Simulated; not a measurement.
# Ca interstitial (silicon host)

These are PBE, PAW (plane waves to 420 eV) values and carry that method's errors. The supercell holds 64 host sites (2×2×2 repeats of a cell of 8 atoms), with a 2×2×2 shifted k-point sampling for the final energies. Site at the start: void with 4Si nearest. Charged cells carry a point-charge image correction with potential alignment at far atoms. Dielectric constants: PBE linear response of the host. Host gap at this level: 0.61 eV. These values are not converged in cell size to better than tenths of an eV. Levels are measured in PBE's own, too narrow, gap. Spin–orbit coupling is left out. Each state is the lowest found from its start.

Formation energies E_f are given with the Fermi level at the valence-band maximum. Chemical conditions: host crystal and elements as references (Δμ(Ca) = 0.00 eV; Ca taken from its element, since no compound that bounds it was computed at this level; only phases computed here count, gases as isolated molecules at 0 K). Reference phases: Ca: fcc Ca.

The name describes the start; the neighbours show where the atoms ended.

Charges with a result: +2, +1, 0. Others weren't obtained, and one of them could lie lower, also by skipping a charge.

```tsv
charge	moment (μB)	point group	largest move off a lattice site (Å)	neighbours of the last Ca atom of the defect at the end (Å)	image correction with alignment (eV)	E_f, host crystal and elements as references (eV)
+2	not spin-polarised	Td	0.21	Si 2.58, Si 2.58, Si 2.58, Si 2.58	0.96	1.46
+1†	fractional	–	0.21	Si 2.58, Si 2.58, Si 2.58, Si 2.58	0.37	–
0†	not spin-polarised	–	0.21	Si 2.58, Si 2.58, Si 2.58, Si 2.58	0.00	2.46
```

† Not settled in this cell, so no level is given: charge +1: fractional moment, a level filled in part, carriers not clearly localised; charge 0: a level filled in part, carriers not clearly localised, level within 0.1 eV of a band edge or past it.

Point groups are those of the whole cell at tolerances of 0.03 and 0.1 Å ("near" where only the looser one holds); none is given for unsettled states.
